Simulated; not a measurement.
The parent structure is ZnF2 in the rutile structure (space group P4_2/mnm, No. 136).

Space group P4₂/mnm (No. 136); a = 4.801 Å, b = 4.801 Å, c = 3.175 Å, α = 90.00°, β = 90.00°, γ = 90.00°

| atom | site | symmetry | x | y | z |
|---|---|---|---|---|---|
| Zn | 2a | m.mm | 0.0000 | 0.0000 | 0.0000 |
| F | 4f | m.2m | 0.3044 | 0.3044 | 0.0000 |

Calculations: DFT with PBE, PAW potentials and a 420 eV plane-wave cutoff, no spin-orbit coupling.

Before the change:

- Lattice parameter a = 9.073 bohr

Modification: cell and atoms relaxed at a pressure of 30 GPa.

Question: How does this affect the lattice parameter a and hole mass?

Answer: The lattice parameter a drops by 0.705 bohr, from 9.073 bohr to 8.368 bohr; the hole mass comes out as 2.0 mₑ along c, 2.9 mₑ across (at Γ, where the valence band maximum now lies; before the change it was at R).

The levels and masses belong to the bands next to the band gap. Load acts through the strain it causes; cell and atoms are relaxed under it. Effective masses come from finite differences of ±0.01 Å⁻¹. No phonon test of stability was made. The cell kept the tetragonal rutile symmetry, whereas real ZnF2 distorts to the orthorhombic CaCl2 type under pressure, so the compressed cell is hypothetical. Competing high-pressure phases were not computed.
